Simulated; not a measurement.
**Response to strain in PbSe**

The parent structure is PbSe in the rock salt structure (space group Fm-3m, No. 225).

```
PbSe
1.0
    0.00000     3.08885     3.08885
    3.08885     0.00000     3.08885
    3.08885     3.08885     0.00000
Se Pb
1 1
Direct
  0.00000   0.00000   0.00000
  0.50000   0.50000   0.50000
```

Cartesian axes are those of the cell as printed.

Strains are applied to the cell and any free atomic positions relax; under biaxial strain the out-of-plane vector relaxes too; under stress the whole cell relaxes.

Calculations: r2SCAN (PAW; 500 eV plane waves; without spin-orbit coupling), earlier PAW set.

Notes on the quantities. energy relative to the base: free energy F.

| case | band gap | energy relative to the base | shortest interatomic distance |
|---|---|---|---|
| base | 0.67 eV | 0 meV/atom | 3.089 Å |
| biaxial strain +0.74 %, plane normal [001], relaxed out of plane | 0.71 eV | +1.4 meV/atom | 3.084 Å |
| biaxial strain −0.79 %, plane normal [111], relaxed out of plane | 0.55 eV | +0.9 meV/atom | (withheld) |
| biaxial strain +3.29 %, plane normal [111], relaxed out of plane | 0.36 eV | +14 meV/atom | (withheld) |
| isotropic strain −1.37 % | 0.53 eV | +8.3 meV/atom | 3.047 Å |
| isotropic strain +2.00 % | 0.85 eV | +16 meV/atom | 3.151 Å |
| uniaxial strain ε_xx = +1.42 % | 0.71 eV | +2.2 meV/atom | 3.089 Å |
| uniaxial strain ε_yy = −1.03 % | 0.64 eV | +1.3 meV/atom | 3.057 Å |
| uniaxial strain ε_zz = −4.93 % | (withheld) | +35 meV/atom | 2.937 Å |
| uniaxial stress, 1 GPa tension along x | (withheld) | +0.8 meV/atom | 3.086 Å |

Question: Complete the table.

Answer: 
- biaxial strain −0.79 %, plane normal [111], relaxed out of plane, shortest interatomic distance: 3.081 Å
- biaxial strain +3.29 %, plane normal [111], relaxed out of plane, shortest interatomic distance: 3.123 Å
- uniaxial strain ε_zz = −4.93 %, band gap: 0.41 eV
- uniaxial stress, 1 GPa tension along x, band gap: 0.69 eV

With Pb present, leaving out spin-orbit coupling can change the band edges. Stability under load was not tested beyond the relaxation.
